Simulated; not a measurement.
A structure of PtSe2 on SnS2 (SnS2 octahedral (1T); PtSe2 octahedral (1T); facing atoms over hollows or bridges; layers strained to one cell) off equilibrium:

```
CELL_PARAMETERS angstrom
      3.66429     0.00000     0.00000
     -1.83214     3.17337     0.00000
      0.00000     0.00000    26.68000
ATOMIC_POSITIONS crystal
  S  0.66667 0.33333 0.33733
  Sn 0.00000 0.00000 0.39280
  S  0.33333 0.66667 0.44828
  Se 0.66667 0.33333 0.56447
  Pt 0.33333 0.66667 0.61357
  Se 0.00000 0.00000 0.66267
```

Computed with PBE (plane waves to 420 eV, PAW). No spin–orbit coupling. Its k-point mesh 9×9×1, Fermi–Dirac width 0.01 eV. A dipole correction is on.

### Question
What forces act on the atoms (eV/Å, in the order given)?

### Answer
```tsv
atom	Fx	Fy	Fz
S1	0.000	0.000	-0.116
Sn2	0.000	0.000	-0.056
S3	0.000	0.000	0.069
Se4	0.000	0.000	-0.460
Pt5	0.000	0.000	-0.015
Se6	0.000	0.000	0.578
```
